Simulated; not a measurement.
**P_As (zinc-blende GaAs host)**

All values below come from PBE, PAW (plane waves to 420 eV). Cell and caveats: 64-site cell; 2×2×2 shifted k-points; start: the As site; not converged in cell size.

Neighbours after relaxation, in Å: of the P atom: Ga 2.42, Ga 2.42, Ga 2.42, Ga 2.42.

Formation energies E_f are those of the neutral cell. Chemical conditions: As-rich (Δμ(As) = 0.00 eV, Δμ(P) = -0.16 eV, bounded by zinc-blende GaP; only phases computed here count, gases as isolated molecules at 0 K); Ga-rich (Δμ(As) = -0.70 eV, Δμ(P) = -0.86 eV, bounded by zinc-blende GaP; only phases computed here count, gases as isolated molecules at 0 K). Reference phases: As: rhombohedral As, P: black phosphorus.

| charge | moment (μB) | largest move off a lattice site (Å) | E_f, As-rich (eV) | E_f, Ga-rich (eV) |
|---|---|---|---|---|
| 0 | not spin-polarised | 0.07 | 0.06 | 0.06 |
